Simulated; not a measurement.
A structure of zinc blende HgSe, (111) cell, strained to MgSe (held in plane at the lattice of MgSe) off equilibrium:

```yaml
crystal:
  lattice:
    - [4.23909, 0.00000, 0.00000]
    - [-2.11954, 3.67116, 0.00000]
    - [0.00000, 0.00000, 11.20734]
  atoms:
    - { symbol: Hg, position: [0.00000, 0.00000, 0.00000] }
    - { symbol: Se, position: [0.00000, 0.00000, 0.25000] }
    - { symbol: Hg, position: [0.33333, 0.66667, 0.33333] }
    - { symbol: Se, position: [0.33333, 0.66667, 0.58333] }
    - { symbol: Hg, position: [0.66667, 0.33333, 0.66667] }
    - { symbol: Se, position: [0.66667, 0.33333, 0.91667] }
```

Level of theory: PBE (plane waves to 420 eV, PAW). Spin–orbit coupling is left out. Its k-point mesh 9×9×3, Fermi–Dirac width 0.01 eV.

What forces act on the atoms (eV/Å, in the order given), and what is the pressure?


| atom | Fx | Fy | Fz |
|---|---|---|---|
| Hg1 | 0.000 | 0.000 | 0.349 |
| Se2 | 0.000 | 0.000 | -0.349 |
| Hg3 | 0.000 | 0.000 | 0.349 |
| Se4 | 0.000 | 0.000 | -0.349 |
| Hg5 | 0.000 | 0.000 | 0.349 |
| Se6 | 0.000 | 0.000 | -0.349 |

Pressure: 3.12 GPa.
